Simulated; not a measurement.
**SiC, response to strain**

Take SiC (space group P6_3mc, No. 186; a = 3.094 Å, c = 10.129 Å) as the base. Axes: x lies along a and z along c of the hexagonal cell.

Strains are applied to the cell and any free atomic positions relax.

Level of theory: PBE (plane waves to 420 eV, PAW, no SOC).

Notes on the quantities. pressure: mean of the normal stresses, compression positive.

```
variant                         volume per atom  band gap  smallest direct gap   pressure
------------------------------  ---------------  --------  -------------------  ---------
base                                   10.50 Å³   2.22 eV              3.34 eV   0.00 GPa
uniaxial strain ε_zz = +0.75 %         10.58 Å³   2.18 eV              3.31 eV  -1.55 GPa
uniaxial strain ε_zz = +1.50 %         10.66 Å³   2.13 eV              3.29 eV  -3.03 GPa
uniaxial strain ε_zz = +2.25 %         10.73 Å³         …                    …          …
uniaxial strain ε_zz = +3.00 %         10.81 Å³   2.04 eV              3.23 eV  -5.78 GPa
```

Task: What belongs in the blanks?

Result: 
- uniaxial strain ε_zz = +2.25 %, band gap: 2.08 eV
- uniaxial strain ε_zz = +2.25 %, smallest direct gap: 3.26 eV
- uniaxial strain ε_zz = +2.25 %, pressure: -4.44 GPa

No phonon test of stability was made.

The program is a quantum-chemistry and plane-wave code.
